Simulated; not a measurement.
Ag: point defects

Base system: a 12-atom supercell of Ag in the fcc (Cu type) structure (space group Fm-3m, No. 225; a = 4.105 Å) at its relaxed geometry.

One neutral defect a cell, atoms relaxed at fixed cell.

The values are results of r2SCAN (PAW; 500 eV plane waves; no spin-orbit coupling), not measurements.

```json
[
 {"variant": "perfect supercell", "largest displacement of a host atom from its site in the perfect cell": "–", "pressure": "0.0 GPa"},
 {"variant": "Ag vacancy", "largest displacement of a host atom from its site in the perfect cell": "0.02 Å", "pressure": "?"},
 {"variant": "H interstitial (started 2.05 Å from the nearest host atom)", "largest displacement of a host atom from its site in the perfect cell": "?", "pressure": "?"},
 {"variant": "Au on a Ag site", "largest displacement of a host atom from its site in the perfect cell": "below 0.02 Å", "pressure": "0.1 GPa"}
]
```

Q: Complete the table.

A: 
- Ag vacancy, pressure: -2.4 GPa
- H interstitial (started 2.05 Å from the nearest host atom), largest displacement of a host atom from its site in the perfect cell: 0.04 Å
- H interstitial (started 2.05 Å from the nearest host atom), pressure: 1.5 GPa

The cell is small, so the values are those of an ordered compound at a high defect concentration; dilute-limit values will differ. All final runs are without spin polarisation.
